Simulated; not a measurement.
**CoPtO2 (R-3m): band-structure transport figures**

```xyz
4
Lattice="1.4039 0.8105 5.9118 -1.4039 0.8105 5.9118 0.0000 -1.6211 5.9118" Properties=species:S:1:pos:R:3 pbc="T T T"
Co     0.0000     0.0000     8.8678
Pt     0.0000     0.0000     0.0000
O      0.0000     0.0000    15.7448
O      0.0000     0.0000     1.9907
```

These are r2SCAN, rigid bands (plane waves, PAW, scalar-relativistic) values and carry that method's errors. Condition of this run: functional r2SCAN on the same cell. Geometry: cell and atoms relaxed with PBEsol.

The density of states at the Fermi level is 0.347 states/(eV·cell), both spins. The bare Sommerfeld coefficient is 0.20 mJ/(mol of atoms·K²) and the drude plasma energy comes out as 6.0 (x), 6.0 (y), 0.122 (z) eV. The root-mean-square Fermi velocity is 1.0e6 m/s and the resistivity times τ is 13.6 (x), 13.6 (y), 33000 (z) ×10⁻²² Ω·m·s.

A metal at this level (no band gap); rigid bands, thermally averaged at 300 K, both spins. Spin-orbit coupling is left out, which matters with elements this heavy. τ is one relaxation time for all states. The k-mesh is 18×18×18. Conduction along z is so weak that its values shift several-fold with the mesh and the way of integrating, so read them as rough orders of magnitude.

Computed structure with no diffraction record at hand here (it may be known, metastable or hypothetical): CoPtO2 (R-3m). Treated as nonmagnetic (a ferromagnetic start lost its moment, other orders weren't tried): CoPtO2 (R-3m).
